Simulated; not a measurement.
Rock-salt LaSe

Method: PBE-D4 (PAW).

Settings: plane-wave cutoff 520 eV, scalar-relativistic PAW data made under PBE.

Cell: relaxed at this level.

```
Item                                               Result
------------------------------------------  -------------
equilibrium volume per atom                 27.60 Å³/atom
bulk modulus B0                                  74.1 GPa
lattice constant a                                6.044 Å
pressure derivative B′ of the bulk modulus            4.6
```

Spin–orbit coupling is not included.

Computing time: very roughly 90 core-seconds.

The program is a code for electronic structure.
